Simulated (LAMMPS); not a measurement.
Simulation of a melt made from Al (fcc), 2048 atoms, at 1490 K and 0 GPa, brought to that temperature within a few picoseconds.

All values are model results, not measurements: classical MD, pair style eam/alloy, file Al_zhou.eam.alloy; code LAMMPS.

**Question.** Predict the state found, the coordination number, the first peak of g(r).

**Answer.** state found: liquid; coordination number: 13.3 (counted to 4.06 Å); first peak of g(r): 2.77 Å, height 2.0.

Caution: a run this short can hold a crystal over, or a liquid under, the potential's own melting point, which these runs don't give.
